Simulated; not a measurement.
We consider rutile NiF2, described by r²SCAN-D4 (PAW).

Numerical settings: plane-wave cutoff 560 eV, 8×8×12 k mesh (along the axes of the cell as run), Fermi–Dirac smearing 0.01 eV, spin-polarised with parallel moments, scalar-relativistic PAW data made under PBE.

Energies at three volumes about the minimum:

```csv
V (Å³/atom),E − E_lowest (meV/atom)
10.764,1.82
10.983,0.00
11.203,1.70
```

Fit a parabola by hand: where is the minimum, and what is the bulk modulus?

Slopes: (0.00 − 1.82)/(10.983 − 10.764) = -8.311 and (1.70 − 0.00)/(11.203 − 10.983) = 7.727 meV/Å³. Curvature E″ = 2 × (7.727 − (-8.311))/(11.203 − 10.764) = 73.066 meV/Å⁶. From the middle of the first interval, the slope vanishes at V0 = 10.8735 − (-8.311)/73.066 = 10.987 Å³/atom. B = V0 E″ = 10.987 × 73.066 meV/Å³ × 0.1602 GPa per meV/Å³ = 129 GPa. The full Birch–Murnaghan fit to all volumes gives V0 = 10.983 Å³/atom and B0 = 128 GPa.

Shape and atoms are relaxed at each volume.

Note: the magnetic order was assumed, not searched for or taken from measurement; without U or exact exchange, gaps and moments of open d shells tend to come out too small; the bulk modulus comes from volumes at which shape and atoms were relaxed.

The program is an electronic-structure code.
